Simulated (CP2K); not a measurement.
## Convergence tests of two settings on HfO₂ (cubic fluorite type with Hf moved off its site, which leaves I4mm; 3 atoms in the cell)

```xyz
3
Lattice="3.5813 0.0000 0.0000 1.7907 3.1015 0.0000 1.7907 1.0338 2.9241" Properties=species:S:1:pos:R:3 pbc="T T T"
Hf     0.0354     0.0204    -0.0289
O      1.7907     1.0338     0.7310
O      5.3720     3.1015     2.1931
```

Base method: PBE, GPW, DZVP-MOLOPT-SR-GTH basis, GTH-PBE potentials (GTH_POTENTIALS) in CP2K.

Base settings: CUTOFF = 500 Ry; REL_CUTOFF = 50 Ry; SMEAR/METHOD = FERMI_DIRAC; ELECTRONIC_TEMPERATURE = 232.09 K; KPOINTS/SCHEME = MONKHORST-PACK 3 3 3; XC_FUNCTIONAL = PBE; Hf/BASIS_SET = DZVP-MOLOPT-SR-GTH-q12; Hf/POTENTIAL = GTH-PBE-q12; O/BASIS_SET = DZVP-MOLOPT-SR-GTH-q6; O/POTENTIAL = GTH-PBE-q6.

**The setting basis**

Level: DFT PBE, GPW, GTH-PBE potentials, taken from GTH_POTENTIALS for the MOLOPT-SR sets and from POTENTIAL_UZH for the MOLOPT-PBE sets.

Moved along: Hf/BASIS_SET, O/BASIS_SET, and with the basis family the potential file, so differences between the two families need not come from the basis alone.

The second cell is the first with its lattice scaled by 0.98.

The mesh stays at the base's, so the ladder's end is converged at best in this setting alone.

The sets are ordered by size and need not be nested.

Only quantities that move along the ladder and can be compared are tabulated; the gap is left out on so coarse a mesh.

| basis (functions) | energy of the compressed cell less the first (meV/atom) | pressure (GPa) | largest difference of a force vector from the last step's (eV/Å) |
|---|---|---|---|
| SZV-MOLOPT-SR-GTH-q12; SZV-MOLOPT-SR-GTH-q6 (18) | 28.97 | -0.96 | 0.169 |
| DZVP-MOLOPT-PBE-GTH-q12; DZVP-MOLOPT-PBE-GTH-q6 (52) | 27.73 | -0.74 | 0.012 |
| DZVP-MOLOPT-SR-GTH-q12; DZVP-MOLOPT-SR-GTH-q6 (52) | 21.80 | -2.25 | 0.060 |
| TZVP-MOLOPT-PBE-GTH-q12; TZVP-MOLOPT-PBE-GTH-q6 (69) | 26.84 | -0.90 | 0.021 |
| TZV2P-MOLOPT-PBE-GTH-q12; TZV2P-MOLOPT-PBE-GTH-q6 (100) | 25.48 | -1.23 | 0.000 |

Coarsest basis (functions) that holds the pressure within 0.2 GPa: not settled: the last two steps still differ by 0.33 GPa, over half the tolerance, so the ladder does not show it.

Coarsest basis (functions) that holds the energy of the compressed cell less the first within 2 meV/atom: not settled: the last two steps still differ by 1.4 meV/atom, over half the tolerance, so the ladder does not show it.

Coarsest basis (functions) that holds the forces within 0.01 eV/Å: not settled: the last two steps still differ by 0.021 eV/Å, over half the tolerance, so the ladder does not show it.

**The setting rel cutoff**

The second cell is the first with its lattice scaled by 0.98.

The mesh stays at the base's, so the ladder's end is converged at best in this setting alone.

Only quantities that move along the ladder and can be compared are tabulated; the gap is left out on so coarse a mesh.

```tsv
REL_CUTOFF	free energy less the last step's (meV/atom)	energy of the compressed cell less the first (meV/atom)	pressure (GPa)	largest difference of a force vector from the last step's (eV/Å)
20 Ry	-11.14	-0.46	-1.23	0.021
30 Ry	-0.10	21.72	-2.19	0.020
40 Ry	-0.05	21.82	-2.25	0.005
50 Ry	-0.01	21.80	-2.25	0.000
100 Ry	0.00	21.80	-2.25	0.000
```

Coarsest REL_CUTOFF that holds the pressure within 0.5 GPa of the last step, with all finer ones: 30 Ry; the step before is off by 1.0 GPa.

Coarsest REL_CUTOFF that holds the forces within 0.01 eV/Å of the last step, with all finer ones: 40 Ry; the step before is off by 0.020 eV/Å.

Coarsest REL_CUTOFF that holds the energy of the compressed cell less the first within 2 meV/atom of the last step, with all finer ones: 30 Ry; the step before is off by 22 meV/atom.

On the base run: the starting cell has typed, rounded lattice constants, without a prior relaxation at this level. Its lattice was rescaled by up to half a per cent. One atom was moved a little off its site on purpose. Values carry the incompleteness of an atom-centred basis.

Left out of this page: 1 run of the series unsound by tests on forces, stress, charge or solver warnings; 2 runs of the series outside the window shown, repeating another row's setting, or not comparable.
